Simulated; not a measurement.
**CoSn (P6/mmm, No. 191)**

All values below come from HSE06 (plane waves, PAW).

Numerical settings: plane-wave cutoff 460 eV, 6×6×6 k mesh, Fermi–Dirac smearing 0.05 eV, spin-polarised, scalar-relativistic PAW data made under PBE.

Cell (relaxed at this level):

```
CoSn
1.0
    5.35563     0.00000     0.00000
   -2.67781     4.63811     0.00000
    0.00000     0.00000     4.20989
Co Sn
3 3
Direct
  0.00000   0.50000   0.00000
  0.50000   0.00000   0.00000
  0.50000   0.50000   0.00000
  0.00000   0.00000   0.00000
  0.66667   0.33333   0.50000
  0.33333   0.66667   0.50000
```
The run started spin-polarised and ended ferromagnetic.

```json
{
 "band_gap": "none"
}
```

Note: the magnetic order was assumed, not searched for or taken from measurement; the run ended ferromagnetic with about 1.2 μB on each Co, whereas real CoSn is a paramagnet without magnetic order. The cell and the missing gap belong to this ferromagnetic state.

Spin–orbit coupling is not included.

Computed values are for the static lattice.

The program is an electronic-structure code.
